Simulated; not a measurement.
Starting structure for the (10-10) surface of beta Si3N4 in its 1x1 cell (cut with top plane N, bottom plane N), outermost plane spacing 0.96 Å in the ideal cut.

```
CELL_PARAMETERS angstrom
      2.92660     0.00000     0.00000
      0.00000     7.66371     0.00000
      0.00000     0.00000    29.00000
ATOMIC_POSITIONS crystal
  N  0.75000 0.31458 0.27819
  Si 0.25000 0.31860 0.31119
  Si 0.25000 0.70945 0.32403
  N  0.75000 0.81959 0.33961
  N  0.25000 0.13417 0.34666
  N  0.25000 0.50000 0.34743
  Si 0.75000 0.02805 0.36408
  Si 0.25000 0.47195 0.40706
  N  0.75000 0.00000 0.42371
  N  0.75000 0.36583 0.42448
  N  0.25000 0.68041 0.43153
  Si 0.75000 0.79055 0.44711
  Si 0.75000 0.18140 0.45995
  N  0.25000 0.18542 0.49295
  N  0.75000 0.81458 0.50705
  Si 0.25000 0.81860 0.54005
  Si 0.25000 0.20945 0.55289
  N  0.75000 0.31959 0.56847
  N  0.25000 0.63417 0.57552
  N  0.25000 0.00000 0.57629
  Si 0.75000 0.52805 0.59294
  Si 0.25000 0.97195 0.63592
  N  0.75000 0.50000 0.65257
  N  0.75000 0.86583 0.65334
  N  0.25000 0.18041 0.66039
  Si 0.75000 0.29055 0.67597
  Si 0.75000 0.68140 0.68881
  N  0.25000 0.68542 0.72181
```

These are PBE (plane waves to 420 eV, PAW) values and carry that method's errors.

Set-up: 28 atoms, N16Si12, 12.9 Å thick at the start; mesh 9x4x1; 0.025 eV smearing; dipole correction on; all atoms relaxed; start symmetry kept, larger cells not searched; no spin, no spin-orbit, no U.

Task: Which atoms move most when this structure relaxes, how far, and what energy is gained?

Result: the energy falls by 2.77 eV; 2 N–Si bonds formed. Moves over a fifth of the largest (Å, atoms counted from 1):

```
atom    Δx     Δy     Δz
----  ----  -----  -----
Si3   0.00   0.29   0.82
Si26  0.00  -0.29  -0.82
N5    0.00   0.42   0.21
N24   0.00  -0.42  -0.21
N11   0.00   0.27  -0.35
N18   0.00  -0.27   0.35
Si7   0.00   0.41   0.05
Si22  0.00  -0.41  -0.05
N4    0.00   0.34   0.10
N25   0.00  -0.34  -0.10
Si2   0.00   0.24  -0.25
Si27  0.00  -0.24   0.25
N10   0.00   0.21   0.15
N19   0.00  -0.21  -0.15
N9    0.00   0.24   0.09
N20   0.00  -0.24  -0.09
N6    0.00   0.23  -0.02
Si12  0.00   0.20  -0.12
Si17  0.00  -0.20   0.12
N23   0.00  -0.23   0.02
Si13  0.00   0.19   0.12
N14   0.00   0.17   0.14
N15   0.00  -0.17  -0.14
Si16  0.00  -0.19  -0.12
N1    0.00   0.17   0.00
N28   0.00  -0.17   0.00
```

Path of the relaxation:

```tsv
step	E − E_final (eV)	largest force component (eV/Å)
1	2.774	3.186
3	1.426	3.905
4	0.929	1.537
6	0.347	1.366
8	0.035	0.339
10	0.002	0.061
11	0.000	0.043
13	0.000	0.005
```
